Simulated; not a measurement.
**Pressure series in TlSe**

The parent structure is TlSe (space group I4/mcm, No. 140; a = 7.944 Å, c = 6.969 Å).

Cell and atoms are relaxed at each pressure.

The values are results of PBEsol (PAW; 420 eV plane waves; scalar-relativistic without spin-orbit coupling), not measurements.

```csv
change,c/a ratio,lattice parameter a,band gap
base,0.877,15.013 bohr,zero
pressure −2 GPa,0.860,15.597 bohr,0.30 eV
pressure −1 GPa,0.870,15.265 bohr,zero
pressure 0.3 GPa,0.879,14.948 bohr,zero
pressure 0.7 GPa,0.882,14.861 bohr,zero
pressure 1.5 GPa,0.887,14.714 bohr,zero
pressure 3 GPa,0.895,14.476 bohr,zero
pressure 5 GPa,0.905,14.214 bohr,zero
pressure 7.5 GPa,0.915,13.954 bohr,zero
pressure 10 GPa,0.927,13.720 bohr,zero
```

With Tl present, leaving out spin-orbit coupling can change the band edges. Load acts through the strain it causes; cell and atoms are relaxed under it. Stability against distortions was not tested. No other phases were tried under pressure. All final runs are without spin polarisation. Gaps under 0.05 eV, about the width of the smearing, are given as zero. The zero or small gap of TlSe can change with the level of theory.
